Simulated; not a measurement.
# Response to strain in SnO

Consider SnO (space group Cmce, No. 64; a = 4.5089 Å, b = 5.1626 Å, c = 12.1443 Å; a layered polymorph, not the tetragonal litharge phase). Axes: x, y, z lie along a, b, c of the conventional cell.

Strains are applied to the cell and any free atomic positions relax; under biaxial strain the out-of-plane vector relaxes too.

The values are results of r2SCAN+rVV10 (plane waves to 500 eV, PAW, no spin-orbit coupling), not measurements.

Candidates:
(a) biaxial strain −3.70 %, plane normal [001], relaxed out of plane
(b) strain tensor (xx, yy, zz, yz, xz, xy) = (−0.41, +1.40, −2.04, −2.18, −0.09, −0.44) %
(c) strain tensor (xx, yy, zz, yz, xz, xy) = (−2.53, +0.57, −0.84, +0.59, −0.77, −0.16) %
(d) uniaxial strain ε_zz = +2.47 %

For the base:

| Item | Result |
|---|---|
| Band gap | 1.64 eV |

Task: Order them by band gap, highest first.

Result: (d) uniaxial strain ε_zz = +2.47 % (1.78 eV), (a) biaxial strain −3.70 %, plane normal [001], relaxed out of plane (1.65 eV), (c) strain tensor (xx, yy, zz, yz, xz, xy) = (−2.53, +0.57, −0.84, +0.59, −0.77, −0.16) % (1.53 eV), (b) strain tensor (xx, yy, zz, yz, xz, xy) = (−0.41, +1.40, −2.04, −2.18, −0.09, −0.44) % (1.48 eV)

Stability against distortions was not tested.

The program is a code for electronic structure.
